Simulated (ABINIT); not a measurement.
ABINIT 10.0.3, DFT, PBE, plane waves, JTH v2.0 PBE PAW: YSF (from the phase in space group 129, mp-10086) (F2S2Y2), 6 atoms. Basis and mesh were picked for this test and aren't claimed converged.

```
Item                                                                Value
----------------------------------------  -------------------------------
cell                                      3.77, 3.77, 6.83 Å; 90, 90, 90°
task                                                                  scf
ecut                                                              17.5 Ha
pawecutdg                                                           35 Ha
nband                                                                  32
k mesh (ngkpt)                                                      6×6×4
shiftk                                                              0×0×0
nstep                                                                 100
tolvrs                                                              1e-09
occopt                                                                  7
tsmear                                                           0.002 Ha
prtwf                                                                   0
prtden                                                                  0
paral_kgb                                                               1
ranks over k-points and spins (np_spkpt)                                2
ranks over bands (npband)                                               1
ranks over FFT planes (npfft)                                           1
bands a rank in one block (bandpp)                                     32
wfoptalg                                                              114
nline                                                         4 (default)
iscf                                                         17 (default)
kptopt                                                        1 (default)
k-points after symmetry                                                30
bands                                                                  32
symmetry operations                                                    16
```

Settings of this run: diemac = 12, diemix = 0.2, npulayit = 7, dielng = 1.07748, iprcel = 0; 2 ranks.

```tsv
iteration	deltaE (Ha)	residm	nres2
1	-1.474E+02	5.534E-04	1.502E+01
2	4.357E-02	1.063E-05	5.669E+00
3	2.518E-02	5.259E-04	1.334E+00
4	2.145E-03	4.000E-05	1.913E-01
5	-5.110E-04	1.318E-04	1.484E-01
6	4.173E-04	2.368E-05	4.826E-03
7	9.648E-07	6.345E-05	1.717E-03
8	1.976E-06	1.155E-05	1.641E-04
9	-1.910E-06	5.864E-05	3.811E-05
10	-7.082E-07	6.491E-07	1.554E-05
11	-4.866E-07	6.226E-06	7.765E-06
12	-3.091E-07	6.201E-07	4.992E-06
13	-1.972E-07	1.454E-06	3.002E-06
14	-1.266E-07	2.715E-07	1.922E-06
15	-8.108E-08	8.638E-07	1.231E-06
16	-5.184E-08	4.906E-07	7.896E-07
17	-3.320E-08	1.636E-06	5.068E-07
18	-2.128E-08	4.628E-07	3.253E-07
19	-1.361E-08	1.871E-06	2.092E-07
20	-8.762E-09	1.901E-07	1.319E-07
21	-5.571E-09	4.091E-06	8.437E-08
22	-3.564E-09	1.687E-07	5.400E-08
23	-2.282E-09	2.897E-06	3.456E-08
24	-1.461E-09	6.207E-08	2.213E-08
25	-9.343E-10	9.579E-07	1.417E-08
26	-5.987E-10	5.541E-08	9.075E-09
27	-3.793E-10	5.057E-07	5.809E-09
28	-2.476E-10	5.844E-08	3.717E-09
29	-1.559E-10	1.616E-07	2.380E-09
30	-1.016E-10	6.580E-08	1.524E-09
31	-6.477E-11	6.583E-08	9.759E-10
```

It converged after 31 SCF iterations.

Which change of one setting makes this cycle converge in far fewer steps?

This is not unique; one that fits is diemix = 0.7 (default) (11 SCF iterations) or diemix = 1 (11 SCF iterations), all else kept. The other changes of this size gave: diemix = 0.4 (15). The first change moves the result by: energy under 0.001 meV/atom, forces (largest component) 0.0014 meV/Å, pressure under 0.001 GPa. Counts are of single runs.
